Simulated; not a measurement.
# Band offsets of GaP against Si

Offsets in eV, GaP less Si, by the potential line-up in superlattices of n layers of Si and m of GaP; unstrained lattices are PBE's; under strain the layer spacing follows the in-plane lattice by one fixed ratio for both materials, and atoms stay on ideal sites, unrelaxed; HSE06 edges stand on the PBE line-up; where a layer carries a field, the mean of both interfaces. Materials are held in the type named, stable or not.

Levels used, each named beside its values: PBE (plane waves to 420 eV, PAW); HSE06 (plane waves to 420 eV, PAW). Geometries and values that name no level are of the first. Scalar-relativistic, without spin–orbit coupling; PBE gaps are too small against experiment. HSE06 ran on meshes of its own (5×4×5); its edges and gaps are taken over the mesh and over extra points off it, mostly where PBE has its edges.

| type and plane | in-plane lattice | n/m | interfaces | ΔEv PBE | ΔEc PBE | ΔEv HSE06 | ΔEc HSE06 |
|---|---|---|---|---|---|---|---|
| (1) zinc blende (110) | Si -1 % | 7/7 | plain | -0.29 | +0.62 | -0.38 | … |
| (2) zinc blende (110) | Si -2 % | 7/7 | plain | -0.31 | +0.57 | -0.40 | +0.57 |
| (3) zinc blende (110) | Si +1 % | 7/7 | plain | -0.37 | +0.61 | -0.46 | +0.76 |
| (4) zinc blende (110) | Si +2 % | 7/7 | plain | -0.37 | +0.48 | -0.46 | +0.75 |
| (5) zinc blende (110) | Si +3 % | 7/7 | plain | -0.37 | +0.33 | -0.46 | +0.59 |
| (6) zinc blende (110) | Si | 4/4 | plain | … | +0.60 | … | … |
| (7) zinc blende (110) | Si | 5/5 | plain | -0.28 | +0.66 | -0.37 | +0.72 |
| (8) zinc blende (110) | Si | 7/7 | plain | -0.29 | +0.64 | -0.39 | +0.71 |

Q: Fill in the missing entries.

A: 
- (1) zinc blende (110), ΔEc HSE06: +0.63
- (6) zinc blende (110), ΔEv PBE: -0.34
- (6) zinc blende (110), ΔEv HSE06: -0.43
- (6) zinc blende (110), ΔEc HSE06: +0.67
